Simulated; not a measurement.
## Effect of uniaxial strain ε_zz = +0.75 % on BaAg2GeS4

The parent structure is BaAg2GeS4 (space group I-42m, No. 121; a = 6.8460 Å, c = 8.2794 Å). Axes: x, y, z lie along a, b, c of the conventional cell.

The change: uniaxial strain ε_zz = +0.75 %, all other strain components held at zero; the atoms relax in the strained cell.

Level of theory: PBE, no SOC. Γ-centred 7×7×7 mesh, Fermi–Dirac width 0.05 eV.

```csv
quantity,base,changed,shift
volume per atom,24.25 Å³,24.43 Å³,+0.18 Å³
space group,I-42m (No. 121),I-42m (No. 121),–
shortest interatomic distance,2.245 Å,2.247 Å,+0.002 Å
energy relative to the base (free energy F),0 meV/atom,+0.2 meV/atom,+0.2 meV/atom
band gap,0.55 eV,0.57 eV,+0.02 eV
gap character,"indirect, M → Γ","indirect, M → Γ",–
smallest direct gap,1.22 eV,1.25 eV,+0.037 eV
width of the top valence band,1.29 eV,1.25 eV,-0.04 eV
electron mass,"0.27 mₑ along c, 0.18 mₑ across (at Γ)","0.26 mₑ along z, 0.18 mₑ across (at Γ)",–
"stress (xx, yy, zz, yz, xz, xy; compression positive)",–,"(-0.27, -0.27, -0.32, 0.00, 0.00, 0.00) GPa",–
```

Effective masses come from finite differences of ±0.01 Å⁻¹. Stability against distortions was not tested.
